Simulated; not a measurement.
Input:

```xyz
2
Lattice="0.0136 2.7095 2.6781 2.7095 0.0136 2.6781 2.7232 2.7232 0.0000" Properties=species:S:1:pos:R:3 pbc="T T T"
Zn     0.0000     0.0000     0.0047
S      1.3616     1.3616     1.3343
```

All values below come from r2SCAN with spin-orbit coupling, rigid bands (plane waves, PAW). Condition of this run: uniaxial stress along [110] of -1 GPa (compression positive) (the target of the relaxation). Geometry: cell and atoms relaxed with r2SCAN, then loaded as said.

Problem. Predict the hole conductivity mass (n e² τ/σ) at 300 K from the diagonal elements of σ along x, y and z.

Solution. 0.84 (x), 0.84 (y), 0.82 (z) mₑ. These hide most of the anisotropy: x and y are not principal axes under this stress, and σ has a sizeable negative xy element, so holes are heavier along [110] and lighter along [1-10].

Problem. Predict the electron conductivity mass (n e² τ/σ) at 300 K, by direction if it differs.

Solution. 0.20 mₑ.

Problem. And the band gap?

Solution. 2.64 eV at this level; semilocal functionals usually fall short of the measured gap.

Rigid bands, one relaxation time for all states, no polarons.
